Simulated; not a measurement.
Consider this model of amorphous Si$_{24}$O$_{49}$Li$_{2}$.

```xyz
75
Lattice="10.6056 0.0075 -0.3075 0.0075 10.5291 -0.1629 -0.3075 -0.1629 9.9648" Properties=species:S:1:pos:R:3 pbc="T T T"
Si     1.0657     0.8826     7.6882
Si     8.4327     4.6804     0.6418
Si     1.0479     4.9029     1.3766
Si     3.8173     1.0194     6.6710
Si     3.1948     6.8396     7.6959
Si     9.4003    10.2366     6.0150
Si     1.2269     7.2402     9.7251
Si     5.1425     6.4162     5.8478
Si     8.0447     6.3558     5.0222
Si     2.0268     2.5362    -0.0076
Si    10.2817     1.1191    -0.3028
Si     1.3285     4.8539     4.4317
Si     6.7101     0.9903     6.8287
Si     8.1393     7.4304     2.1100
Si     2.5613     7.5621     4.9576
Si     3.5818     4.1422     6.4397
Si     9.8546     8.9330     0.1287
Si     8.2049     3.1214     8.0749
Si     4.2198     1.2118     1.5346
Si     9.1055     3.6496     5.0632
Si     7.9306     0.9949     4.1539
Si     6.1273     9.8446     2.2538
Si     3.5670    10.2030     3.7380
Si     9.6572     7.5427     7.4266
O      7.6301     3.5115     1.3473
O      8.9089     6.5179     6.4030
O      2.5561     4.0989     5.1802
O      3.1287     0.4570     2.5401
O      9.4362    10.5093     0.3216
O      7.8081     6.0995     1.2429
O     10.0103     8.7997     6.4359
O      5.0953     9.6206     3.5029
O      7.2687     0.4991     2.7422
O      5.2386     0.3564     7.1722
O      5.0302     4.7778     5.9606
O      1.4319     4.4522     2.8770
O      7.9598     4.7600     4.6796
O      0.8164     1.8559     0.8937
O      9.4321     8.1716     1.4845
O      6.8002     2.3585     7.7144
O      5.1006     2.3990     2.1006
O     10.0677     4.7060     0.8462
O      3.8244     2.6297     6.9765
O      5.3236    10.4970     0.9774
O      7.9507     4.4781     8.9362
O      4.7817     7.0704     7.3179
O      8.0604     0.0716     7.1133
O      3.6091     0.7809     5.0846
O      0.0283     0.8023     6.4260
O      0.3397     6.7623     8.4025
O      8.8318    10.2452     4.4825
O      0.1925     0.0930     8.8244
O      9.0021     3.3344     6.6634
O      8.8376     8.1162     8.7439
O      8.8466     2.3457     4.0971
O      1.4106     6.4969     4.4949
O      4.0422     6.8916     4.7279
O      3.3840     1.6709     0.1932
O     -0.0536     4.3026     5.0762
O      2.5384     8.9795     4.1434
O      0.8806     8.7908     0.3050
O      1.3021     2.3620     8.3548
O      6.7306     1.3114     5.2213
O      2.3701     7.7324     6.5802
O      6.8457     8.4246     1.9722
O      2.9564     5.2036     7.5438
O      6.5699     6.9346     5.3454
O      8.5361     7.1236     3.6729
O      2.5454     0.2794     7.3909
O      2.0830     4.0867     0.4101
O      2.7691     7.3453     9.1835
O      1.4599     6.4388     1.0556
O      9.0158     2.0800     9.0284
Li     6.8581     1.8742     1.3356
Li     6.0588     3.9000     2.2656
```

The numbers are results of PBE, scalar-relativistic without spin-orbit coupling (plane waves to 420 eV, PAW), not measurements.

Preparation: random packing, a CHGNet melt and quench, and a DFT relaxation. O atoms were pushed apart under 1.9 Å during the dynamics, to hinder bonds among them. The hot cell started wider than the set density and was brought back towards it in steps. It is the lowest in DFT energy of 2 quenches. It is a model cell: composition and starting density were chosen by hand, and all elements were melted together. No dispersion term was used. Its density started from a set value of 2.20 and ended at 2.20 g/cm³. The quench (nominally 320 K/ps over its main leg) was far faster than any real one, so the model tends to hold more defects than a real film. Values belong to this one cell and scatter from quench to quench. The volume was held where the preparation left it and the shape relaxed, at a PBE pressure of 1.2 GPa. Stress components on the final sampling reach 1.2 GPa.

Cut-offs for bonds: Si-Si 2.60 Å, Si-O 1.90 Å, Si-Li 2.65 Å, O-O 1.58 Å, O-Li 2.33 Å, Li-Li 2.86 Å. Two cations that share two anions don't count as bonded, nor two that share one unless they lie closer than Si-Si 2.38 Å, Si-Li 2.58 Å, Li-Li 2.78 Å.

**Question.** Give the coordination numbers, mean bond lengths and angles.

**Answer.** 
```yaml
Mean coordination of Si by anions: 4.00 (24 with 4)
Mean coordination of O: 2.06 (46 with 2, 3 with 3)
Mean coordination of Li by anions: 2.50 (1 with 2, 1 with 3)
Mean Si-O bond: 1.636 Å (spread 0.019 Å, 96 counted)
Mean O-Li bond: 1.891 Å (spread 0.091 Å, 5 counted)
Bond angle at Si: mean 109.5°, spread 4.1°
Bond angle at O: mean 130.2°, spread 18.5°
```

**Question.** Which atoms depart from the most common coordination of their element?

**Answer.** O25 has 3 (Si2 1.58 Å, Li74 1.81 Å, Li75 1.86 Å); O33 has 3 (Si21 1.64 Å, Si22 1.68 Å, Li74 2.01 Å); O41 has 3 (Si19 1.58 Å, Li75 1.79 Å, Li74 1.99 Å). Li has no most common value: Li75 has 2 (O41 1.79 Å, O25 1.86 Å) and Li74 has 3.

**Question.** List the pairs of like atoms that count as bonded by the rules above.

**Answer.** There are none by these rules.
